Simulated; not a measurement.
## Energy of HfSi (space group No. 225) less that of HfSi (space group No. 62), by level of theory

The No. 225 phase is a hypothetical rocksalt cell of HfSi. No measured value is used here.

```
level (code)         value (meV/atom)
-------------------  ----------------
PBE                      252
PBE-D3(BJ)               302
r²SCAN                   253
HSE06                    268
PBE0                     274
```

Density-functional levels without +SOC have no spin–orbit coupling. HSE06, PBE0: hybrids on metals are sensitive to the k mesh and can open a false gap. Values are at the level's own equilibrium cell; HSE06 at the r²SCAN cell; PBE0 at the r²SCAN cell. The program's density-functional and Hartree–Fock values are scalar-relativistic unless marked +SOC, with PAW data made under PBE.

The program is a quantum-chemistry and plane-wave code.
